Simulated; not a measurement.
**Stackings of InTe on InTe**

Shifts are of the upper layer in fractions of its own cell; each row is held in its registry by symmetry or ends near it. The vacuum step is the top level less the bottom one. Sheets (InTe a predicted or substrate-bound sheet, here free).

Methods: PBE+D3(BJ) (plane waves to 420 eV, PAW); PBE (plane waves to 420 eV, PAW); r2SCAN (plane waves to 500 eV, PAW). Geometries and values that name no level are of the first. Spin–orbit coupling is left out; with elements this heavy it can move edges by tenths of an eV. A dipole correction is on.

```json
[
 {"registry and contact": "antiparallel, no shift; facing atoms over hollows or bridges", "space group": "P-3m1", "spacing (Å)": "3.20", "energy over the lowest (meV/Å²)": "(withheld)", "vacuum step (eV)": "0.00", "PBE gap (eV)": "0.98"},
 {"registry and contact": "antiparallel, shifted by (1/3,2/3); facing Te atop Te", "space group": "P-3m1", "spacing (Å)": "4.04", "energy over the lowest (meV/Å²)": "8.5", "vacuum step (eV)": "0.00", "PBE gap (eV)": "1.20"},
 {"registry and contact": "antiparallel, shifted by (2/3,1/3); facing atoms over hollows or bridges", "space group": "P-3m1", "spacing (Å)": "3.04", "energy over the lowest (meV/Å²)": "0.0", "vacuum step (eV)": "0.00", "PBE gap (eV)": "0.96"},
 {"registry and contact": "parallel, no shift; facing Te atop Te", "space group": "P-6m2", "spacing (Å)": "4.04", "energy over the lowest (meV/Å²)": "8.5", "vacuum step (eV)": "0.00", "PBE gap (eV)": "1.20"},
 {"registry and contact": "parallel, shifted by (1/3,2/3); facing atoms over hollows or bridges", "space group": "P3m1", "spacing (Å)": "3.13", "energy over the lowest (meV/Å²)": "0.6", "vacuum step (eV)": "-0.04", "PBE gap (eV)": "1.01"}
]
```

Question: What belongs in the gaps?

Answer: 
- antiparallel, no shift; facing atoms over hollows or bridges, energy over the lowest (meV/Å²): 1.1
